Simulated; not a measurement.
Cell and atoms of amorphous W$_{16}$Si$_{12}$N$_{24}$:

```yaml
crystal:
  lattice:
    - [8.56571, 0.00000, 0.00000]
    - [0.00000, 8.56571, 0.00000]
    - [0.00000, 0.00000, 8.56571]
  atoms:
    - { symbol: W, position: [0.27474, 0.54385, 0.42550] }
    - { symbol: W, position: [0.31851, 0.17071, 0.83926] }
    - { symbol: W, position: [0.12888, 0.38130, 0.19455] }
    - { symbol: W, position: [0.33210, 0.56657, 0.06055] }
    - { symbol: W, position: [0.46740, 0.39169, 0.65504] }
    - { symbol: W, position: [0.88777, 0.14375, 0.73300] }
    - { symbol: W, position: [0.76437, 0.28342, 0.21375] }
    - { symbol: W, position: [0.85939, 0.60534, 0.19060] }
    - { symbol: W, position: [0.51038, 0.15929, 0.09640] }
    - { symbol: W, position: [0.03172, 0.34099, 0.52328] }
    - { symbol: W, position: [0.28272, 0.72283, 0.71693] }
    - { symbol: W, position: [0.57822, 0.51686, 0.31175] }
    - { symbol: W, position: [0.81826, 0.73480, 0.90640] }
    - { symbol: W, position: [0.14309, 0.44651, 0.79462] }
    - { symbol: W, position: [0.52646, 0.85012, 0.96492] }
    - { symbol: W, position: [0.75525, 0.43163, 0.75939] }
    - { symbol: Si, position: [0.92286, 0.39741, 0.98646] }
    - { symbol: Si, position: [0.74853, 0.34228, 0.48985] }
    - { symbol: Si, position: [0.90821, 0.61100, 0.52054] }
    - { symbol: Si, position: [0.61905, 0.46906, 0.01492] }
    - { symbol: Si, position: [0.10492, 0.87435, 0.95214] }
    - { symbol: Si, position: [0.43266, 0.85537, 0.32377] }
    - { symbol: Si, position: [0.77337, 0.91773, 0.41673] }
    - { symbol: Si, position: [0.34341, 0.17214, 0.41890] }
    - { symbol: Si, position: [0.01241, 0.08191, 0.22451] }
    - { symbol: Si, position: [0.11621, 0.79471, 0.30818] }
    - { symbol: Si, position: [0.56459, 0.01676, 0.68529] }
    - { symbol: Si, position: [0.59336, 0.67285, 0.58982] }
    - { symbol: N, position: [0.37113, 0.53032, 0.82342] }
    - { symbol: N, position: [0.41646, 0.36145, 0.41477] }
    - { symbol: N, position: [0.92748, 0.77588, 0.39270] }
    - { symbol: N, position: [0.14553, 0.67628, 0.90759] }
    - { symbol: N, position: [0.10885, 0.92246, 0.15397] }
    - { symbol: N, position: [0.74797, 0.01719, 0.59538] }
    - { symbol: N, position: [0.50620, 0.81824, 0.70944] }
    - { symbol: N, position: [0.10734, 0.20935, 0.73574] }
    - { symbol: N, position: [0.27032, 0.80886, 0.44204] }
    - { symbol: N, position: [0.14237, 0.17856, 0.36222] }
    - { symbol: N, position: [0.93220, 0.93408, 0.86411] }
    - { symbol: N, position: [0.41776, 0.13965, 0.61110] }
    - { symbol: N, position: [0.78514, 0.66815, 0.66860] }
    - { symbol: N, position: [0.09822, 0.58660, 0.59792] }
    - { symbol: N, position: [0.26765, 0.93613, 0.84520] }
    - { symbol: N, position: [0.60522, 0.79543, 0.41416] }
    - { symbol: N, position: [0.40491, 0.77053, 0.14445] }
    - { symbol: N, position: [0.44459, 0.05383, 0.29308] }
    - { symbol: N, position: [0.82391, 0.05352, 0.28351] }
    - { symbol: N, position: [0.32654, 0.29470, 0.05507] }
    - { symbol: N, position: [0.70563, 0.77580, 0.09263] }
    - { symbol: N, position: [0.97206, 0.21895, 0.08587] }
    - { symbol: N, position: [0.13345, 0.60987, 0.22924] }
    - { symbol: N, position: [0.56888, 0.07490, 0.88046] }
```

Calculation: PBE, scalar-relativistic without spin-orbit coupling (plane waves to 420 eV, PAW). Neutral PBE cell, which sets geometry, pressure and energy: sampling: a 2×2×2 Γ-centred mesh; Fermi-Dirac width 0.1 eV; no spin polarisation. The usual formal charges leave 72 electrons over, so the level spacing at the Fermi energy parts defect or band states and needn't be the band gap.

It comes from a melt-quench run on a machine-learned potential (CHGNet), relaxed afterwards by DFT. N atoms were pushed apart during the dynamics, to hinder bonds among them. The hot cell started wider than the set density and was brought back towards it in steps. It is the lowest in DFT energy of 2 quenches. It is a model cell: composition and starting density were chosen by hand, and all elements were melted together. No dispersion term was used. The simulated quench is rapid and tends to freeze in more defects than a deposited or slowly cooled glass has. One small periodic cell is one sample of the glass; other quenches scatter about these values. The volume was free in the relaxation, at fixed shape.

Q: Give the pressure, the energy against reference phases and the spacing of the highest filled and lowest empty levels.

A: 
```yaml
Pressure on a 2×2×2 Γ-centred mesh: 0.16 GPa
Largest force and stress component on that mesh (the relaxation ran on one k-point at (1/4, 1/4, 1/4)): 0.42 eV/Å and 2.9 GPa
Energy relative to beta Si3N4 + W2N3 (Cm) + bcc W (lowest mix at this level among the phases computed, not always the ambient ones): 0.559 eV/atom
Level spacing at the Fermi energy on a 2×2×2 Γ-centred mesh (PBE): within the smearing (under twice its width)
```

Bonds are counted up to W-W 3.04 Å, W-Si 2.74 Å, W-N 2.68 Å, Si-Si 2.60 Å, Si-N 2.02 Å, N-N 1.70 Å. Two cations that share two anions don't count as bonded, nor two that share one unless they lie closer than W-W 2.95 Å, W-Si 2.66 Å, Si-Si 2.38 Å.
